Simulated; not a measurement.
The parent structure is Ir in the fcc (Cu type) structure (space group Fm-3m, No. 225; relaxed with 0.1 eV smearing).

```xyz
1
Lattice="0.0000 1.9059 1.9059 1.9059 0.0000 1.9059 1.9059 1.9059 0.0000" Properties=species:S:1:pos:R:3 pbc="T T T"
Ir     0.0000     0.0000     0.0000
```

Cartesian axes are those of the cell as printed.

Computed with DFT with LDA, PAW potentials and a 420 eV plane-wave cutoff, no SOC.

Base values:

Pressure: 0.0 GPa
Shortest interatomic distance: 269.5 pm

One thing is altered: the cell is stretched by 2.00 % along z with no lateral relaxation, atoms relaxed at fixed cell.

### Question
What happens to the energy relative to the base?

### Answer
The energy rises by 11 meV/atom.

### Question
Predict the new pressure.

### Answer
The pressure (mean of the normal stresses, compression positive) goes from zero to -7.5 GPa.

The cells carry an imposed strain or load. Stability against distortions was not tested. The final runs are not spin-polarised.
